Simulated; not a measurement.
**Si: energy against volume**

Si (diamond, Fd-3m, 20.172 Å³/atom and stress up to 0.01 GPa in the relaxed cell, cube axes along x, y and z) under an equal strain ε along all three axes. r2SCAN in a plane-wave DFT program (PAW, default set), 500 eV, 10×10×10 Γ-centred mesh, Fermi-Dirac smearing 0.05 eV; ions are relaxed, or left where forces stay under 0.02 eV/Å, within the symmetry of each cell.

Here V stands for volume and E for E less E0.

```csv
volume (Å³/atom),E less E0 (meV/atom),pressure (GPa)
18.4100,?,?
18.9853,23.41,6.66
19.2774,12.95,4.83
19.5724,5.66,3.11
19.8705,1.39,1.50
20.1715,0.00,0.00
20.4756,1.36,-1.41
20.7828,5.34,-2.72
21.0929,11.80,-3.94
21.4062,20.64,-5.08
```

Taking the third-order Birch-Murnaghan form, a cubic in V^(-2/3) for E over the 9 complete rows: With u = V^(-2/3) - 0.135, the rows have u = 0.005515, 0.004092, 0.002690, 0.001310, -0.000049, -0.001389, -0.002709, -0.004009, -0.005290. Least squares gives E = 0.005 + 69.5·u + 753672·u² + 590759·u³. Residuals (row less fit): 0.000, 0.000, 0.003, -0.001, -0.003, -0.001, 0.004, -0.001, -0.001; standard error 0.003 (degrees of freedom: 5). Its minimum lies at u = -0.000046, so V0 = (0.134954)^(-3/2) = 20.17. There d²E/du² = 1507000 and d³E/du³ = 3545000, so B0 = (4/9) × 20.17^(-7/3) × 1507000 × 0.160218 = 96.9 GPa (the last factor turns the table's units into GPa), and B0' = 4 + (2/3) × 0.134954 × (3545000)/1507000 = 4.2. B0' rests on the cubic coefficient alone and has a standard error well under 0.1 from these residuals.

### Question
Predict the withheld E at V = 18.4100 from the fit, and compare with the calculation.

### Answer
u = 0.008427, so E = 0.005 + 69.5 × 0.008427 + 753672 × 0.008427² + 590759 × 0.008427³ = 54.466 meV/atom. The calculation gives 54.42 meV/atom, 0.046 meV/atom below the prediction (0.1 % of the range of E in the table). The row lies outside the fitted rows, so this is an extrapolation. The scatter of the fitted rows lies at the last printed digit.

Other structures, which can take over under pressure, weren't tried. The same form fitted to the pressure column gives B0' = 4.2; series where the two differ by over 0.4 aren't shown. Rows are the converged runs of the series near zero and its far end, less any whose ions stayed unrelaxed beside relaxed ones; series whose fitted rows scatter by over a few per cent of the range, as at a crossing or softening among them, aren't shown in this form.
